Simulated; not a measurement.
# zincblende AlP (F-43m) under biaxial stress in the (001) plane

Cell and atoms are relaxed with PBEsol to each stress (compression positive); bands and masses by PBE with spin-orbit coupling, rigid bands (plane waves, PAW). Strains are changes of length against the unloaded cell.

```
CELL_PARAMETERS angstrom
      0.00000     2.73522     2.73522
      2.73522     0.00000     2.73522
      2.73522     2.73522     0.00000
ATOMIC_POSITIONS crystal
  Al 0.00000 0.00000 0.00000
  P  0.25000 0.25000 0.25000
```

```
stress (GPa)  strain [001] (%)  strain [100] (%)  gap (eV)  mₑ* [001]  mₑ* [100]  mₕ* [001]  mₕ* [100]
------------  ----------------  ----------------  --------  ---------  ---------  ---------  ---------
-5.60                    -5.84              5.22     1.064       1.37       0.33       0.28       0.62
-4.20                    -4.09              3.75     1.197       0.98       0.31       0.33       0.63
-2.80                    -2.57              2.40     1.330       0.86       0.29       0.41       0.65
-1.40                    -1.21              1.16     1.458       0.79       0.28       0.56       0.67
0                            0                 0     1.573       0.34       0.34       0.70       0.70
1.40                      1.09             -1.07     1.480       0.27       0.40       0.73       0.57
2.80                      2.11             -2.08     1.387       0.28       0.40       0.69       0.49
```

[001] is the normal of the loaded plane; [010] strains as [100]. Masses are conductivity masses at 300 K in electron masses.

From the two loads next to zero, find the biaxial modulus and the ratio of out-of-plane to in-plane strain.

Between -1.40 and 1.40 GPa the strain along [100] changes by -2.23 % and that along [001] by 2.30 %. The modulus is 2.80/0.0223 = 126 GPa and the ratio of the strains 1.03 (PBEsol, atoms relaxed). For a cubic (001) plane the ratio is 2C₁₂/C₁₁ and the modulus C₁₁ + C₁₂ − 2C₁₂²/C₁₁, which gives C₁₁ ≈ 128 GPa and C₁₂ ≈ 66 GPa.

Is the response still linear at the largest tension?

The modulus predicts 4.46 % at -5.60 GPa; the table has 5.22 %, so the crystal is softer there.

How fast does the gap move on either side of zero load?

Under tension, (1.458 − 1.573) eV over -1.40 GPa = 82 meV/GPa, or about -9.9 eV per unit strain; under compression, (1.480 − 1.573) eV over 1.40 GPa = -66 meV/GPa, or about 8.7 eV per unit strain. The two slopes part by 148 meV/GPa; gaps are resolved to about 0.01 eV, which allows 14 meV/GPa, so they differ, even in sign: the gap has a turning point near zero load.

Take the carrier density and the relaxation time as fixed, so that ρ ∝ m*. What gauge factor (Δρ/ρ)/ε follows for current along [100] at the loads next to zero?

electrons at -1.40 GPa: (0.28/0.34 − 1)/0.0116 ≈ -15; electrons at 1.40 GPa: (0.40/0.34 − 1)/-0.0107 ≈ -16; holes at 1.40 GPa: (0.57/0.70 − 1)/-0.0107 ≈ 17. These are means over a finite load; the small-strain gauge factor differs, most where the load has already emptied the upper valleys or bands. Carriers and loads whose mass moves by under 12 % aren't resolved and aren't listed. The change of shape, which adds a term of order 1 to 2, and that of the scattering between valleys or bands are left out.

Masses are those of dilute carriers in rigid bands with one relaxation time, without polarons. Third decimals of gaps are kept for the arithmetic. Every relaxation keeps the zincblende phase (space group I-4m2 under this load), so a transition, a distortion that breaks the symmetry or fracture can't show.
